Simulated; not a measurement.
Surface energy of the (100) surface of beta Mo2N in its 1x1 cell (cut with top plane 4 Mo + 2 N, bottom plane 4 Mo + 2 N), outermost plane spacing 2.13 Å in the ideal cut, worked from total energies, which count from the potentials' own zero.

The numbers are results of r2SCAN, at the PBE geometry (plane waves to 500 eV, PAW), not measurements.

Slab: 36 atoms, Mo24N12, 10.6 Å thick at the start; k 9x5x1, smearing 0.1 eV, dipole-corrected; single point; on the structure that PBE left under its start's symmetry; no spin, no spin-orbit, no U.

```tsv
quantity	value
slab, Mo24N12	-123842.8208 eV
bulk cell, Mo4N2, on the slab's in-plane mesh	-20641.9129 eV
area of one face	34.152 Å²
```

Problem. What surface energy follows, as the mean over the slab's two faces?

Solution. the slab holds N = 6 bulk cells, so E(slab) − N·E(bulk) = 8.657 eV. Divided by 2A = 68.30 Å² this is 126.7 meV/Å², and with 1 eV/Å² = 16.02 J/m², γ = 2.03 J/m².
